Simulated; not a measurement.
H on the 1x1 (100) surface of monoclinic HfO2 (cut with top plane 2 O), one in a 1x1 cell, started at the site 'top O'

Host crystal: monoclinic HfO2, with a band gap (PBE, scalar-relativistic without spin-orbit coupling).

Computed with r2SCAN, at the PBE geometry (plane waves to 500 eV, PAW).

Model: 25-atom slab, 9.3 Å thick at the start under the adsorbate (thin: gaps and levels are the slab's own), 4x4x1 mesh, Fermi-Dirac 0.01 eV, dipole correction, single point; no symmetry held, on the structure that PBE left; spin-polarised, no spin-orbit, no U, no dispersion correction. The starting moment vanished; with an odd number of electrons and no moment, the slab is a metal with a partly filled band. The program's check for a lower electronic state was not made. It is one chosen start, not shown to be the lowest state of the adsorbate.

```json
{
 "adsorption energy against ½ H2(g) at the same level": "26.9 kcal/mol",
 "highest_filled_level_on_the_k_mesh_below_the_top_vacuum_level": "2.33 eV",
 "change_of_the_step_from_the_bottom_to_the_top_vacuum_level_against_the_clean_slab": "-1.53 eV",
 "height of the binding atom over the mean of the host atoms within 0.3 Å of the top one": "0.910 Å",
 "magnetic_moment_of_the_cell": "0.00 μB",
 "nearest_host_atoms_of_the_binding_atom": "O at 0.97 Å, O at 2.57 Å, Hf at 2.72 Å"
}
```

A negative adsorption energy means that the adsorbate is more stable on the surface than in its reference.
